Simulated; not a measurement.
The reference is Al in the fcc (Cu type) structure (space group Fm-3m, No. 225; a = 4.0412 Å; relaxed with 0.1 eV smearing). Axes: x, y, z lie along the cube axes.

Calculations: PBE/PAW, no spin-orbit coupling.

Strains are applied to the cell and any free atomic positions relax.

One change was made to it. Results:

The energy rises by 0.8 meV/atom; the shortest interatomic distance decreases by 0.033 Å (2.858 Å → 2.825 Å).

Which of these changes matches the shifts?
(A) tensor shear ε_xy = +0.57 %
(B) tensor shear ε_xy = +2.00 %
(C) tensor shear ε_xy = +0.29 %
(D) tensor shear ε_xy = +1.14 %

D, tensor shear ε_xy = +1.14 %. For comparison, the shortest interatomic distance in the other runs: tensor shear ε_xy = +2.00 % gives 2.800 Å; tensor shear ε_xy = +0.29 % gives 2.849 Å; tensor shear ε_xy = +0.57 % gives 2.841 Å.

Stability against distortions was not tested.
